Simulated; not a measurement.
The parent structure is VO$_{2}$ in the rutile structure (space group P4_2/mnm, No. 136; ferromagnetic).

```
CELL_PARAMETERS angstrom
      4.53721     0.00000     0.00000
      0.00000     4.53721     0.00000
      0.00000     0.00000     2.80312
ATOMIC_POSITIONS crystal
  V  0.00000 0.00000 0.50000
  V  0.50000 0.50000 0.00000
  O  0.29897 0.29897 0.50000
  O  0.70103 0.70103 0.50000
  O  0.79897 0.20103 0.00000
  O  0.20103 0.79897 0.00000
```

Computed with Kohn–Sham DFT with the PBEsol functional, run with PAW and 420 eV plane waves, without spin-orbit coupling, earlier PAW set.

Before the change:

| Item | Value |
|---|---|
| Shortest interatomic distance | 1.905 Å |

The change: the non-magnetic state is imposed and the cell is relaxed again.

Question: Predict the new energy relative to the base.

Answer: The energy increases by 0.01 eV/atom.

Question: What happens to the shortest interatomic distance?

Answer: The shortest interatomic distance shrinks by 0.010 Å, from 1.905 Å to 1.895 Å.

Other magnetic orders, which the real material may have, were not ruled out. Whether these cells are dynamically stable was not tested. No Hubbard U is applied, and correlation can decide whether such a compound is a metal. The base started in Pnnm and relaxed to P4_2/mnm at this level. Spin-polarised in the final run: base; the other runs are not.
